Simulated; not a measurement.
The starting structures come from a database of crystals and need not be the phases stable at ambient conditions.

Inside the gap of an insulator the Bloch states are evanescent, with a wavenumber k + iκ along the transport direction.

Given:

```xyz
10
Lattice="5.1944 0.0000 0.0000 -2.5972 4.4985 0.0000 2.5972 1.4995 5.0856" Properties=species:S:1:pos:R:3 pbc="T T T"
Cd     5.1944     2.9990     4.5654
Cd     0.0000     2.9990     0.5202
Ge     2.5972     1.4995     2.6516
Ge     2.5972     4.4985     2.4340
O      2.0188     2.9508     1.4590
O      3.1756     3.0472     3.6267
O     -0.9676     4.7714     1.4590
O      6.1621     1.2265     3.6267
O      4.1432     1.2748     1.4590
O      1.0512     4.7232     3.6267
```

Space group of this cell: R-3. The cell is taken as given; by r2SCAN its mean pressure is -8.3 GPa.

Transport runs along the normal of the first two printed cell vectors, the (001) plane of the conventional cell.

The gap is the functional's own, uncorrected, and κ follows it; spin-orbit coupling is left out. Mid-gap values are interpolated between the computed energies.

**Question.** Give the band gap and the smallest decay constant κ at mid-gap that r2SCAN yields.

**Answer.** Gap 1.96 eV on a 8×8×8 mesh; κ = 0.171 1/Å, at the zone centre.
